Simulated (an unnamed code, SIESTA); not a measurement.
A SIESTA input for a self-consistent single point of Mg3Zn (P1, 4 atoms in the cell) (DFT, LDA PW92, numerical atomic orbitals DZP, PseudoDojo LDA standard norm-conserving potentials (rewritten from UPF to PSML)):

```
# files in the folder: Mg.psml Zn.psml (PseudoDojo LDA standard)
SystemName  Mg3Zn
SystemLabel Mg3Zn

NumberOfAtoms                4
NumberOfSpecies              2
%block ChemicalSpeciesLabel
  1 12 Mg
  2 30 Zn
%endblock ChemicalSpeciesLabel
LatticeConstant              1.0 Bohr
%block LatticeVectors
     5.860702117    0.000000000    0.000000000
    -2.930351058    5.075517132    0.000000000
     0.000000000    0.000000000   18.318249162
%endblock LatticeVectors
AtomicCoordinatesFormat      Ang
%block AtomicCoordinatesAndAtomicSpecies
     0.000635777   -0.026251478   -0.057638146  1
     1.595643024    0.853908969    7.108316880  1
     1.550355561    0.979953130    2.659303450  1
    -0.045279710   -0.017049763    4.830417816  2
%endblock AtomicCoordinatesAndAtomicSpecies

XC.functional                LDA
XC.authors                   PW92
PAO.BasisSize                DZP
PAO.EnergyShift              0.01 Ry
MeshCutoff                   400 Ry
%block kgrid.MonkhorstPack
    8   0   0  0.0
    0   8   0  0.0
    0   0   3  0.0
%endblock kgrid.MonkhorstPack
OccupationFunction           MP
OccupationMPOrder            0
ElectronicTemperature        1160.45 K

MaxSCFIterations             150
SCF.Mixer.Method             Pulay
SCF.Mixer.Weight             0.1
SCF.Mixer.History            8
SCF.DM.Tolerance             1.0E-05
Diag.ParallelOverK           true
WriteForces                  true
```

Q: Translate this input to the unnamed code.

A: This is the input that was run; spellings and numerical settings could be chosen otherwise.

Unnamed-code input:
```yaml
crystal:
  lattice:
    - [3.101350, 0.000000, 0.000000]
    - [-1.550675, 2.685848, 0.000000]
    - [0.000000, 0.000000, 9.693600]
  atoms:
    - { symbol: Mg, position: [-0.004682, -0.009774, -0.005946] }
    - { symbol: Mg, position: [0.673464, 0.317929, 0.733300] }
    - { symbol: Mg, position: [0.682326, 0.364858, 0.274336] }
    - { symbol: Zn, position: [-0.017774, -0.006348, 0.498310] }
basis:
  ecutwfc: 420.0
kpoints:
  mp_grid:
    grid: [8, 8, 3]
hamiltonian:
  xc: lda
  pseudopotentials:
    paw: { folder: ./paw }
    kind: paw
scf:
  occupations:
    method: gaussian
    width: 0.1
output:
  forces: true
  eigenvalues: true
  stress: true
```

Basis, cutoffs, solver keys and any potentials are the target program's own. This input uses DFT, LDA (PW92), plane waves, PAW files made with PBE. LDA parametrisations can differ slightly between programs.

The starting cell comes from a database of computed structures (which also holds hypothetical and non-ambient phases and stackings), without a prior relaxation at this level. For this run, on top of that: atoms moved at random.
